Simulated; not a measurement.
**hcp Hf (0 0 1) on litharge SnO (0 0 1) (film strained to the substrate, started from cuts of the bulks and a machine-learned relaxation; slabs O18Sn12 and Hf20, which can lie off the formulas)**

A periodic stack without vacuum, hcp Hf (0 0 1) on litharge SnO (0 0 1) (film strained to the substrate, started from cuts of the bulks and a machine-learned relaxation; slabs O18Sn12 and Hf20, which can lie off the formulas): substrate slab O18Sn12, film Hf20, surface cells [[-1, 2], [-1, -1]] and [[-2, 1], [-1, -2]], film strained by -1.5 and +2.4 %, outermost planes O/O and Hf/Hf as cut, which need not be the usual terminations and here give the oxide slab more oxygen than SnO has.

The start was prepared with a machine-learned potential, and the result is one local minimum, with the in-plane cell held and forces under 0.04 eV/Å; the film can end far from its bulk form.

Calculation: PBE (plane waves to 420 eV, PAW). Spin–orbit coupling is left out; the runs are not spin-polarised. Its k-point mesh 3×5×1, Fermi–Dirac width 0.05 eV.

The interface area is 44.9 Å² and the period is 23.50 Å. The heights between the nearest atoms of the two slabs at the two interfaces comes out as -1.37 and -1.39 Å (negative because oxygen from the oxide's outer planes has moved in past the outermost Hf atoms, so the interfaces have reacted), the Hf–O contacts across the interfaces within 1.22 times the sum of covalent radii is 39, mean 2.09 Å and the Hf–Sn contacts across the interfaces within 1.22 times the sum of covalent radii is 6, mean 3.35 Å.

```yaml
crystal:
  lattice:
    - [8.64685, -0.00185, -0.21327]
    - [-1.72889, 5.19025, -0.01194]
    - [0.46750, -1.07102, 23.50707]
  atoms:
    - { symbol: O, position: [0.33901, 0.11681, 0.99150] }
    - { symbol: O, position: [0.56127, 0.80319, 0.98282] }
    - { symbol: O, position: [0.14428, 0.56968, 0.98090] }
    - { symbol: O, position: [0.36557, 0.44406, 0.91976] }
    - { symbol: O, position: [0.76531, 0.34446, 0.98406] }
    - { symbol: O, position: [0.94200, 0.93955, 0.98077] }
    - { symbol: O, position: [0.43916, 0.18752, 0.26989] }
    - { symbol: O, position: [0.77093, 0.88509, 0.29330] }
    - { symbol: O, position: [0.10362, 0.54199, 0.29377] }
    - { symbol: O, position: [0.44529, 0.69910, 0.26752] }
    - { symbol: O, position: [0.76771, 0.38624, 0.28998] }
    - { symbol: O, position: [0.09921, 0.02003, 0.30232] }
    - { symbol: Sn, position: [0.30887, 0.36494, 0.21038] }
    - { symbol: Sn, position: [0.63321, 0.04323, 0.23581] }
    - { symbol: Sn, position: [0.94286, 0.70635, 0.25036] }
    - { symbol: Sn, position: [0.56250, 0.49185, 0.11225] }
    - { symbol: Sn, position: [0.72655, 0.07748, 0.11596] }
    - { symbol: Sn, position: [0.92834, 0.68221, 0.12460] }
    - { symbol: O, position: [0.17792, 0.12960, 0.62994] }
    - { symbol: O, position: [0.56093, 0.97567, 0.55738] }
    - { symbol: O, position: [0.73798, 0.58717, 0.56266] }
    - { symbol: O, position: [0.10889, 0.74809, 0.55692] }
    - { symbol: O, position: [0.49729, 0.28800, 0.63047] }
    - { symbol: O, position: [0.92797, 0.18528, 0.56479] }
    - { symbol: Sn, position: [0.30455, 0.39391, 0.48352] }
    - { symbol: Sn, position: [0.46481, 0.98339, 0.44425] }
    - { symbol: Sn, position: [0.65905, 0.56941, 0.45349] }
    - { symbol: Sn, position: [0.58832, 0.54226, 0.32693] }
    - { symbol: Sn, position: [0.96044, 0.23347, 0.34702] }
    - { symbol: Sn, position: [0.28880, 0.87839, 0.32664] }
    - { symbol: Hf, position: [0.73883, 0.26149, 0.60670] }
    - { symbol: Hf, position: [0.93674, 0.86103, 0.60311] }
    - { symbol: Hf, position: [0.33410, 0.01798, 0.57207] }
    - { symbol: Hf, position: [0.54428, 0.66547, 0.60715] }
    - { symbol: Hf, position: [0.12864, 0.45874, 0.60697] }
    - { symbol: Hf, position: [0.54802, 0.35324, 0.71927] }
    - { symbol: Hf, position: [0.75384, 0.93648, 0.71638] }
    - { symbol: Hf, position: [0.13945, 0.14091, 0.71853] }
    - { symbol: Hf, position: [0.33776, 0.71437, 0.72812] }
    - { symbol: Hf, position: [0.93635, 0.53008, 0.71756] }
    - { symbol: Hf, position: [0.74281, 0.60568, 0.82758] }
    - { symbol: Hf, position: [0.12670, 0.80914, 0.82623] }
    - { symbol: Hf, position: [0.35118, 0.37015, 0.83389] }
    - { symbol: Hf, position: [0.56481, 0.01478, 0.82097] }
    - { symbol: Hf, position: [0.95831, 0.22457, 0.82841] }
    - { symbol: Hf, position: [0.55230, 0.42175, 0.97900] }
    - { symbol: Hf, position: [0.75188, 0.00649, 0.93279] }
    - { symbol: Hf, position: [0.14413, 0.21034, 0.95399] }
    - { symbol: Hf, position: [0.34956, 0.80807, 0.93930] }
    - { symbol: Hf, position: [0.94065, 0.59826, 0.93662] }
```
